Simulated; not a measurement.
## GaN: uniaxial strain ε_zz = +1.00 %

Consider GaN in the zinc blende structure (space group F-43m, No. 216; a = 4.549 Å). Axes: x, y, z lie along the cube axes.

It is then changed as follows: uniaxial strain ε_zz = +1.00 %, all other strain components held at zero; the atoms relax in the strained cell.

Calculations: PBE (plane waves to 420 eV, PAW, scalar-relativistic without spin-orbit coupling). Γ-centred 12×12×12 mesh, Fermi–Dirac width 0.05 eV.

| quantity | base | changed | shift |
|---|---|---|---|
| volume per atom | 11.76 Å³ | 11.88 Å³ | +0.12 Å³ |
| space group | F-43m (No. 216) | I-4m2 (No. 119) | – |
| shortest interatomic distance | 1.970 Å | 1.976 Å | +0.0066 Å |
| energy relative to the base (free energy F) | 0 meV/atom | +0.9 meV/atom | +0.9 meV/atom |
| pressure (mean of the normal stresses, compression positive) | 0.0 kbar | -16.8 kbar | -16.8 kbar |
| band gap | 1.54 eV | 1.46 eV | -0.08 eV |
| gap character | direct at Γ | direct at Γ | – |
| electron mass | 0.14 mₑ (at Γ) | 0.14 mₑ (at Γ) | – |
| valence-band top at Γ (three highest levels, from the VBM) | 0.00, 0.00, 0.00 eV | 0.00, 0.00, -0.05 eV | – |
| stress (xx, yy, zz, yz, xz, xy; compression positive) | – | (-1.26, -1.26, -2.51, 0.00, 0.00, 0.00) GPa | – |

Final structure:

```
CELL_PARAMETERS angstrom
      0.00000     2.27425     2.29699
      2.27425     0.00000     2.29699
      2.27425     2.27425     0.00000
ATOMIC_POSITIONS crystal
  Ga 0.00000 0.00000 0.00000
  N  0.25000 0.25000 0.25000
```

Masses are band curvatures over ±0.01 Å⁻¹ around the edge. Stability against distortions was not tested. This is not the structure that GaN has at room temperature and ambient pressure. k-point labels follow each cell's own Brillouin zone.

The program is a code for electronic structure.
